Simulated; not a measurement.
cBN(111):H-slab (8 atoms), on its own PBE lattice.

```yaml
crystal:
  lattice:
    - [2.57232, 0.00000, 0.00000]
    - [-1.28616, 2.22770, 0.00000]
    - [0.00000, 0.00000, 24.95800]
  atoms:
    - { symbol: N, position: [0.33333, 0.66667, 0.40362] }
    - { symbol: B, position: [0.66667, 0.33333, 0.42518] }
    - { symbol: N, position: [0.66667, 0.33333, 0.48543] }
    - { symbol: B, position: [0.00000, 0.00000, 0.50862] }
    - { symbol: N, position: [0.00000, 0.00000, 0.56861] }
    - { symbol: B, position: [0.33333, 0.66667, 0.59139] }
    - { symbol: H, position: [0.33333, 0.66667, 0.36228] }
    - { symbol: H, position: [0.33333, 0.66667, 0.63932] }
```

Values marked by level come from PBE+D3(BJ) (plane waves to 420 eV, PAW); r2SCAN (plane waves to 500 eV, PAW); HSE06 (plane waves to 420 eV, PAW). Geometries and values that name no level are of the first. Scalar-relativistic, without spin–orbit coupling; PBE gaps are too small against experiment. Its k-point mesh 15×15×1, Fermi–Dirac width 0.01 eV. HSE06 ran on meshes of its own (9×9×1); its edges and gaps are taken over the mesh and over extra points off it, mostly where PBE has its edges. A dipole correction is on.

All levels ran on one geometry.

```tsv
level	mesh	gap (eV)
PBE	15×15×1	closed, bands overlapping by 0.1
r2SCAN	15×15×1	closed, bands overlapping by 0.1
HSE06	9×9×1	closed, bands overlapping by 0.1
```
